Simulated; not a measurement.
The parent structure is GaAgS₂ in the chalcopyrite structure (space group I-42d, No. 122; a = 5.651 Å, c = 10.499 Å). Axes: x, y, z lie along a, b, c of the conventional cell.

Calculations: PBEsol, PAW, 420 eV (spin-orbit coupling left out).

Base values:

The hole mass is 0.14 mₑ along c, 1.1 mₑ across (at Γ) and the valence-band top at Γ comes out as 0.00, -0.26, -0.26 eV.

It is then changed as follows: tensile biaxial strain of 0.38 % in the plane normal to [001], as in epitaxy on a mismatched substrate; the out-of-plane cell vector and the atoms relax.

Task: What does the calculation give for the hole mass, out-of-plane strain and valence-band top at Γ after the change?

Result: The hole mass changes from 0.14 mₑ along c, 1.1 mₑ across (at Γ) to 0.15 mₑ out of plane, 1.1 mₑ in plane (at Γ); the out-of-plane strain comes out as -0.56 %; the valence-band top at Γ (three highest levels, from the VBM) changes from 0.00, -0.26, -0.26 eV to 0.00, -0.27, -0.27 eV.

The levels and masses belong to the bands next to the band gap. Effective masses come from finite differences of ±0.01 Å⁻¹. No phonon test of stability was made.
